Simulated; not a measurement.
**InP: strain along the normal**

InP (zinc blende, F-43m, 26.457 Å³/atom at rest) under an equal strain ε in the (111) plane with the normal axis free, as in a coherent film. PBE in a plane-wave DFT program (PAW, default set), 420 eV, 10×10×10 Γ-centred mesh, Fermi-Dirac smearing 0.05 eV; ions are relaxed within the symmetry of each cell.

Here s stands for strain and y for normal strain.

| strain (%) | normal strain (%) |
|---|---|
| -2.50 | ? |
| -1.25 | 0.70 |
| -0.83 | 0.46 |
| -0.42 | 0.23 |
| 0.00 | 0.00 |
| 0.42 | -0.23 |
| 0.83 | -0.46 |
| 1.25 | -0.68 |

Taking a straight line for y over the 7 complete rows: Means: s 0, y 0.003. About the means, the sum of products is -2.6818 and the sum of squares of s is 4.8556; the slope is their ratio. Least squares gives y = 0.003 - 0.5523·s. Residuals (row less fit): 0.007, -0.001, -0.005, -0.003, -0.001, -0.005, 0.007; standard error 0.006 (degrees of freedom: 5). The slope, -0.55 ± 0.00, is the elastic response of the normal axis.

**Question.** Predict the withheld y at s = -2.50 from the fit, and compare with the calculation.

**Answer.** y = 0.003 - 0.5523 × (-2.50) = 1.384%. The calculation gives 1.45%, 0.066% above the prediction (3.1 % of the range of y in the table once this row is filled in). The row lies outside the fitted rows, so this is an extrapolation. The residuals of the fitted rows are positive at both ends and negative between, a first sign of the curvature that the straight line leaves out.

One order more, fitted to all 13 runs of the series, follows each within 0.01, so the miss is the next term of a smooth law. Rows are the converged runs of the series near zero and its far end; series whose fitted rows scatter by over a few per cent of the range, as at a crossing or softening among them, aren't shown in this form. Most that stay on the fit to the last digits aren't either.
